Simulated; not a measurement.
LiH (rock salt), cell Li32H32, at 300 K and a fixed volume of 8.49 Å³/atom (total pressure 2.0 GPa in the classical run, on this k-sampling). Computed with PBE (plane waves, PAW). k-points: Γ only. The nuclei were sampled twice by Langevin dynamics: as classical particles (1.8 ps), and as quantum particles by path-integral MD with a ring of 7 beads (1.0 ps). The classical run's thermal shifts were scaled from its mean of 299 K to the target. k_BT = 25.9 meV.

Problem. Are classical nuclei good enough here for the energy, the pressure and the atoms' spread?

Solution. The quantum kinetic energy is 1.64 times 3k_BT/2; the total energy differs by +48 ± 1 meV/atom and the pressure by +0.75 ± 0.04 GPa. U_iso of H goes from 0.014 Å² to 0.024 Å²; U_iso of Li goes from 0.015 Å² to 0.015 Å². Classical nuclei miss much here.
